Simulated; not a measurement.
Results of PBE (plane waves, PAW) for cubic perovskite RbZnF3.

Excerpt of the program's output:

```
Crystal: 5 atoms, lattice volume = 69.029 Å³
Basis set: ecut = 520 eV, 1863 PW (Γ), exchange–correlation on 64×64×64 points (8 copies of the dense FFT grid, shifted against one another)
Bands: 26, of which v1, the nominal top of the filled ones, is band 21 counted from 1 (20 counted from 0)
Symmetry: 48 space group operations
Space group: Pm-3m (ITA 221), of the structure as read, at distance tolerance 4.1e-5 Å
k-points: 35 of 512
Functional: x = pbe(κ = 0.804, μ = 0.2195149727645171), c = pbe(β = 0.06672455060314922)
SCF iter   1: F=—  HF=-9015.701831 eV  |F-HF|=—  |Δ(HF+E_count)|=         —  Δρ=1.03e-3  dr2=1.68e-4
SCF iter   2: F=—  HF=-9015.702261 eV  |F-HF|=—  |Δ(HF+E_count)|=   4.31e-4  Δρ=7.11e-4  dr2=1.71e-4
  ...
SCF iter   8: F=—  HF=-9015.701943 eV  |F-HF|=—  |Δ(HF+E_count)|=   2.04e-9  Δρ=9.19e-7  dr2=7.01e-10
SCF iter   9: F=-9015.701943 eV  HF=-9015.701943 eV  |F-HF|=1.51e-10  |Δ(HF+E_count)|=  2.73e-11  Δρ=5.58e-7  dr2=1.79e-10
SCF 1 converged in 9 iterations: F = -9015.701943 eV  dr2 = 1.79e-10
SCF converged after 9 iterations
Free energy (F): -9015.701943 eV
Internal energy: -9015.701943 eV  (E = F + TS)
E sigma→0 (E₀):  -9015.701943 eV
Fermi energy:    6.491139 eV
--- Forces (eV/Å), atoms counted from 1 ---
  atom   1  Rb    -0.00000000     0.00000000     0.00000000
  atom   2  Zn     0.00000000    -0.00000000    -0.00000000
  atom   3  F      0.00000000    -0.00000000    -0.00000000
  atom   4  F      0.00000000     0.00000000    -0.00000000
  atom   5  F      0.00000000    -0.00000000     0.00000000
--- Stress (GPa, compression-positive) ---
        4.866298       0.000000      -0.000000
       -0.000000       4.866298      -0.000000
        0.000000      -0.000000       4.866298
  P = ⅓ Tr σ = 4.8663 GPa (48.663 kbar)
```

Q: Write an input file that produces this run.

A: This is not unique; one that fits is 
Input:
```yaml
crystal:
  lattice:
    - [4.1021402748, 0.0, 0.0]
    - [0.0, 4.1021402748, 0.0]
    - [0.0, 0.0, 4.1021402748]
  atoms:
    - { symbol: Rb, position: [0.0, 0.0, 0.0] }
    - { symbol: Zn, position: [0.5, 0.5, 0.5] }
    - { symbol: F, position: [0.5, 0.0, 0.5] }
    - { symbol: F, position: [0.0, 0.5, 0.5] }
    - { symbol: F, position: [0.5, 0.5, 0.0] }
basis:
  ecutwfc: 520
  ecutrho_ratio: 4
  xc_grid: 2
kpoints:
  mp_grid: { grid: [8, 8, 8] }
hamiltonian:
  xc: pbe
  dispersion: none
  pseudopotentials: { kind: paw }
scf:
  occupations: { method: fermi_dirac, width: 0.01 }
  convergence: { dr2_threshold: 0.0000000005 }
output:
  forces: true
  stress: true
  eigenvalues: true
```

The cell is one volume of an energy–volume scan, off the minimum.

Note: this is a single point with the cell and atoms held in the cubic structure, so a distorted structure could lie lower.

The result took around 4 core-seconds (rough).

The program is a code for electronic structure.
